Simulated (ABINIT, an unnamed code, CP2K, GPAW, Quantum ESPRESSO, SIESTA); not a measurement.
Code comparison for Os (P1, 4 atoms in the cell)

Self-consistent single point.

```
CELL_PARAMETERS angstrom
      2.72300     0.00000     0.00000
     -1.36150     2.35819     0.00000
      0.00000     0.00000     8.76128
ATOMIC_POSITIONS crystal
  Os 0.01802 0.99857 0.99969
  Os 0.99018 0.00573 0.50599
  Os 0.32346 0.65794 0.24801
  Os 0.66834 0.33776 0.74630
```

Shared settings, as the unnamed code writes them: kpoints.mp_grid.grid = 7 7 2; scf.occupations.method = gaussian; scf.occupations.width = 0.1 eV. Potentials and cutoffs stand in the table.

| code | model | pressure (GPa) | largest force (eV/Å) | cutoff |
|---|---|---|---|---|
| CP2K | LDA (Pade form), GPW, DZVP-MOLOPT-SR-GTH basis, GTH-PADE potentials (GTH_POTENTIALS) | -27.76 | 1.126 | grid 500 Ry |
| ABINIT | LDA (PW92), PAW (JTH v2.0 LDA PAW) | -8.87 | 1.066 | 20 Ha |
| SIESTA | LDA PW92, numerical atomic orbitals TZP, PseudoDojo LDA standard norm-conserving potentials (rewritten from UPF to PSML) | -12.15 | 1.315 | grid 400 Ry |
| GPAW | LDA (Perdew-Wang 92), GPAW PAW datasets LDA (gpaw-data 1.0.1) | -12.63 | 0.985 | 600 eV |
| unnamed code | LDA (PW92), PAW files made with PBE | -8.91 | 1.073 | default |
| Quantum ESPRESSO | LDA (PZ), GBRV 1.5 ultrasoft (LDA) pseudopotentials | -8.87 | 1.080 | 40 Ry |

Size of the force on each atom (eV/Å): Sizes of forces hide their directions.

```csv
code,Os1,Os2,Os3,Os4
CP2K,0.390,1.126,0.373,0.872
ABINIT,0.380,1.066,0.348,0.803
SIESTA,0.414,1.315,0.458,1.015
GPAW,0.373,0.985,0.318,0.740
unnamed code,0.383,1.073,0.353,0.810
Quantum ESPRESSO,0.383,1.080,0.355,0.816
```

On the unnamed code's run: spin-orbit coupling is off. Spin polarisation is off.

The spread over the programs that give each value: pressure within 18.89 GPa; largest force within 0.330 eV/Å.

CP2K and SIESTA use small atom-centred bases, whose incompleteness enters pressures, forces and empty levels differently from a plane-wave cutoff. The unnamed code's pressure is given at a fixed set of plane waves, as the other plane-wave codes print theirs; with its correction for the finite basis it is -8.82 GPa. The same LDA comes in different parametrisations, which differ slightly. In the pressure, CP2K (by 18.87), SIESTA (by 3.26) and GPAW (by 3.74) lie more than 1 GPa from the median of the plane-wave programs. In the force vectors, SIESTA (by 0.249) and GPAW (by 0.085) lie more than 0.08 eV/Å from the median of the plane-wave programs.

The shared mesh is coarse (it stands for a supercell whose shortest vector is 18 Å), so the values are not converged in it.

The starting cell was generated: these elements placed on a structure prototype, without a prior relaxation; it need not be a known phase or ordering of this composition. Its atoms were displaced at random from the sites of space group no. 194.

Left out of this page: Elk (not drawn, or without a comparable value).

Keys are those of the unnamed code.
